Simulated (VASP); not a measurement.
Ca: shear stress against shear

Ca (fcc) under engineering shear γ between two cube axes. PBE in VASP (plane waves, PAW), 480 eV, 10×10×10 Γ-centred mesh, smearing 0.10 eV; fractional positions are held. The unstrained cell, relaxed at this level to under 0.3 GPa, has 42.170 Å³/atom.

Here s stands for strain and y for shear stress.

```csv
strain (%),shear stress (GPa)
-4.0,?
-3.0,0.46
-1.0,0.16
0.0,0.00
0.5,-0.08
```

Fit y of the 4 rows that show it with a straight line. Means: s -0.87500, y 0.135. About the means, the sum of products is -1.1075 and the sum of squares of s is 7.1875; the slope is their ratio. Least squares gives y = 0.000 - 0.1541·s. Residuals (row less fit): -0.002, 0.006, 0.000, -0.003; standard error 0.005 (degrees of freedom: 2). Stress is positive for a compressed cell, so the elastic constant C44 is 15 GPa.

Task: Predict the withheld y at s = -4.0 from the fit, and compare with the calculation.

Result: y = 0.000 - 0.1541 × (-4.0) = 0.616 GPa. The calculation gives 0.61 GPa, 0.006 GPa below the prediction (0.9 % of the range of y in the table). The row lies outside the fitted rows, so this is an extrapolation. From the scatter of the fitted rows alone, a prediction at this place has a standard error of 0.008 GPa, so the miss is 0.8 times that.

In a metal such constants are sensitive to mesh and smearing.
